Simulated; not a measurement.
A computed series for GeSe: response to strain

The parent structure is GeSe in the GeS type structure (space group Pnma, No. 62; a = 10.962 Å, b = 3.876 Å, c = 4.431 Å; layered, stacked along the Cartesian x axis). Axes: x, y, z lie along a, b, c of the conventional cell.

Strains are applied to the cell and any free atomic positions relax; under biaxial strain the out-of-plane vector relaxes too.

Calculations: Kohn–Sham DFT with the PBE-D3(BJ) functional, run with PAW and 420 eV plane waves, no SOC, earlier PAW set.

Notes on the quantities. pressure: mean of the normal stresses, compression positive.

| variant | pressure | shortest interatomic distance | gap character |
|---|---|---|---|
| base | 0.01 GPa | 2.584 Å | indirect, Γ–Z (67 % along) → Γ |
| biaxial strain −2.32 %, plane normal [001], relaxed out of plane | 1.08 GPa | … | indirect, Γ–Z (60 % along) → Y–T (20 % along) |
| biaxial strain +0.24 %, plane normal [001], relaxed out of plane | -0.09 GPa | 2.584 Å | indirect, Γ–Z (67 % along) → Γ |
| biaxial strain +2.80 %, plane normal [001], relaxed out of plane | -0.87 GPa | 2.577 Å | – |
| uniaxial strain ε_xx = +0.48 % | … | … | indirect, Γ–Z (67 % along) → Γ |
| uniaxial strain ε_xx = +3.61 % | -1.32 GPa | 2.590 Å | – |

Q: Fill in the withheld entries from the trend.

A: 
- biaxial strain −2.32 %, plane normal [001], relaxed out of plane, shortest interatomic distance: 2.579 Å
- uniaxial strain ε_xx = +0.48 %, pressure: -0.27 GPa
- uniaxial strain ε_xx = +0.48 %, shortest interatomic distance: 2.586 Å

No phonon test of stability was made. The program warned that a D3 coordination switch lies within reach, so dispersion energies are less smooth here.
